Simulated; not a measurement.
A structure of Y-slab on GaS (a run towards one local minimum of the spacing) (facing atoms over hollows or bridges; layers strained to one cell) off equilibrium:

```
CELL_PARAMETERS angstrom
      3.59134     0.00000     0.00000
     -1.79567     3.11019     0.00000
      0.00000     0.00000    33.97000
ATOMIC_POSITIONS crystal
  S  0.66667 0.33333 0.26494
  Ga 0.33333 0.66667 0.29703
  Ga 0.33333 0.66667 0.36944
  S  0.66667 0.33333 0.40153
  Y  0.33333 0.66667 0.48690
  Y  0.00000 0.00000 0.56962
  Y  0.33333 0.66667 0.65234
  Y  0.00000 0.00000 0.73506
```

Computed with PBE+D3(BJ) (plane waves to 420 eV, PAW). No spin–orbit coupling. Its k-point mesh 15×15×1, Fermi–Dirac width 0.05 eV. A dipole correction is on.

Question: What forces act on the atoms (eV/Å, in the order given)?

Answer: 
```tsv
atom	Fx	Fy	Fz
S1	0.000	0.000	-0.014
Ga2	0.000	0.000	0.123
Ga3	0.000	0.000	-0.672
S4	0.000	0.000	1.107
Y5	0.000	0.000	-0.368
Y6	0.000	0.000	-0.289
Y7	0.000	0.000	0.199
Y8	0.000	0.000	-0.087
```
